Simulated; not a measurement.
Start from La (space group P6_3/mmc, No. 194; a = 3.769 Å, c = 12.114 Å; relaxed with 0.1 eV smearing). Axes: x lies along a and z along c of the hexagonal cell.

Level of theory: plane-wave PAW DFT at the PBE level (unnamed code 420 eV), without spin-orbit coupling.

Before the change:

The shortest interatomic distance comes out as 3.729 Å.

It is then changed as follows: the cell is stretched by 0.95 % along y with no lateral relaxation; the atoms relax in the strained cell.

Task: What happens to the energy relative to the base, stress, largest internal atomic displacement and shortest interatomic distance?

Result: The energy grows by 0.5 meV/atom; the stress (xx, yy, zz, yz, xz, xy; compression positive) is (-0.2, -0.4, -0.1, 0.0, 0.0, 0.0) GPa; the largest internal atomic displacement amounts to 0.014 Å; the shortest interatomic distance rises by 0.004 Å (3.729 Å → 3.733 Å).

Stability against distortions was not tested.
